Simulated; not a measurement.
The reference is SnS2 in the 2H-MoS2 type structure (space group P6_3/mmc, No. 194; a = 3.5888 Å, c = 11.8890 Å; a hypothetical phase, not in the database extracts checked; layered, stacked along the Cartesian z axis).

Method: PBE-D3(BJ) (PAW; 420 eV plane waves; scalar-relativistic without spin-orbit coupling), earlier PAW set.

One change was made to it. Results:

```csv
quantity,base,after
c/a ratio,3.313,2.559
lattice parameter a,3.589 Å,3.769 Å
```

Problem. Which change produced these results?
A) Sn → Zn
B) Sn → Si
C) Sn → C

Solution. A, Sn → Zn. For comparison, the lattice parameter a in the other runs: Sn → C gives 2.771 Å; Sn → Si gives 3.210 Å.

No phonon test of stability was made. As relaxed here, ZnS2, CS2 and SiS2 are hypothetical phases, not in the database extracts checked. All final runs are without spin polarisation. ZnS2 and CS2 changed shape or symmetry markedly on relaxing and may have left the parent's structure type.
